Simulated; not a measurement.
**Response to strain in W**

The reference is W in the bcc (W type) structure (space group Im-3m, No. 229; a = 3.1838 Å; relaxed with 0.1 eV smearing). Axes: x, y, z lie along the cube axes.

Strains are applied to the cell and any free atomic positions relax.

Method: PBE, PAW, cutoff 420 eV, spin-orbit coupling left out.

Notes on the quantities. energy relative to the base: free energy F; pressure: mean of the normal stresses, compression positive.

```json
[
 {"case": "base", "energy relative to the base": "0 meV/atom", "pressure": "0.0 GPa", "volume per atom": "16.14 Å³"},
 {"case": "uniaxial strain ε_zz = −3.00 %", "energy relative to the base": "+25 meV/atom", "pressure": "10.0 GPa", "volume per atom": "15.65 Å³"},
 {"case": "uniaxial strain ε_zz = −2.50 %", "energy relative to the base": "+17 meV/atom", "pressure": "8.2 GPa", "volume per atom": "15.73 Å³"},
 {"case": "uniaxial strain ε_zz = −1.50 %", "energy relative to the base": "+6.0 meV/atom", "pressure": "4.8 GPa", "volume per atom": "15.89 Å³"},
 {"case": "uniaxial strain ε_zz = −1.00 %", "energy relative to the base": "+2.6 meV/atom", "pressure": "3.1 GPa", "volume per atom": "15.98 Å³"},
 {"case": "uniaxial strain ε_zz = −0.50 %", "energy relative to the base": "+0.6 meV/atom", "pressure": "1.5 GPa", "volume per atom": "16.06 Å³"},
 {"case": "uniaxial strain ε_zz = +1.00 %", "energy relative to the base": "?", "pressure": "?", "volume per atom": "16.30 Å³"},
 {"case": "uniaxial strain ε_zz = +2.00 %", "energy relative to the base": "+9.8 meV/atom", "pressure": "-5.7 GPa", "volume per atom": "16.46 Å³"},
 {"case": "uniaxial strain ε_zz = +2.50 %", "energy relative to the base": "+15 meV/atom", "pressure": "-7.0 GPa", "volume per atom": "16.54 Å³"},
 {"case": "uniaxial strain ε_zz = +3.00 %", "energy relative to the base": "+22 meV/atom", "pressure": "-8.3 GPa", "volume per atom": "16.62 Å³"}
]
```

Task: What belongs in the blanks?

Result: 
- uniaxial strain ε_zz = +1.00 %, energy relative to the base: +2.5 meV/atom
- uniaxial strain ε_zz = +1.00 %, pressure: -2.9 GPa

Whether these cells are dynamically stable was not tested. All final runs are without spin polarisation.
